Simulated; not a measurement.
Start from SnS in the GeS type structure (space group Pnma, No. 62; a = 11.184 Å, b = 3.957 Å, c = 4.441 Å; layered, stacked along the Cartesian x axis).

Level of theory: r2SCAN+rVV10 (PAW, no SOC).

For the base:

| Quantity | Value |
|---|---|
| Gap character | indirect, Γ–Z (83 % along) → Y–Γ (33 % along) |
| Shortest interatomic distance | 2.636 Å |
| Density | 5.10 g/cm³ |

Now apply this change: Se takes the place of S on all its sites; the structure is relaxed again.

Q: Estimate the effect on the gap character, shortest interatomic distance and density.

A: The gap character changes from indirect, Γ–Z (83 % along) → Y–Γ (33 % along) to indirect, k = (0, 0, 0.429) in the run's primitive reciprocal basis → Y–Γ (33 % along); the shortest interatomic distance rises by 0.121 Å (2.636 Å → 2.757 Å); the density grows by 0.940 g/cm³ (5.10 g/cm³ → 6.03 g/cm³).

Stability against distortions was not tested.
